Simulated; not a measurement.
## Ag: point defects

Start from an 8-atom supercell of Ag in the fcc (Cu type) structure (space group Fm-3m, No. 225) at its relaxed geometry.

```yaml
crystal:
  lattice:
    - [0.00000, 4.14918, 4.14918]
    - [4.14918, 0.00000, 4.14918]
    - [4.14918, 4.14918, 0.00000]
  atoms:
    - { symbol: Ag, position: [0.00000, 0.00000, 0.00000] }
    - { symbol: Ag, position: [0.00000, 0.00000, 0.50000] }
    - { symbol: Ag, position: [0.00000, 0.50000, 0.00000] }
    - { symbol: Ag, position: [0.00000, 0.50000, 0.50000] }
    - { symbol: Ag, position: [0.50000, 0.00000, 0.00000] }
    - { symbol: Ag, position: [0.50000, 0.00000, 0.50000] }
    - { symbol: Ag, position: [0.50000, 0.50000, 0.00000] }
    - { symbol: Ag, position: [0.50000, 0.50000, 0.50000] }
```

One neutral defect a cell, atoms relaxed at fixed cell.

The values are results of PBE/PAW, spin-orbit coupling left out, earlier PAW set, not measurements.

```tsv
variant	largest displacement of a host atom from its site in the perfect cell	pressure
perfect supercell	–	0.0 GPa
Co on a Ag site	0.00 Å	-3.3 GPa
Ag vacancy, symmetric start	0.00 Å	-2.8 GPa
Ag interstitial (started 1.76 Å from the nearest host atom)	0.63 Å	[?]
Li interstitial (started 2.07 Å from the nearest host atom)	0.13 Å	[?]
Zn on a Ag site	0.00 Å	-1.8 GPa
```

What belongs in the blanks?


- Ag interstitial (started 1.76 Å from the nearest host atom), pressure: 35.8 GPa
- Li interstitial (started 2.07 Å from the nearest host atom), pressure: 11.5 GPa

The Co cell was started with a moment of 3 μB on Co, and other spin states of it were not ruled out. The cell is small, so the values are those of an ordered compound at a high defect concentration; dilute-limit values will differ. With the vacancy or a substituted atom, each host atom lies midway between two images of the defect, so symmetry holds it at its site: the 0.00 Å there don't show that neighbours stay put around an isolated defect. Defects with a symmetric start kept the site's symmetry and may sit on a saddle; the others started slightly shaken.
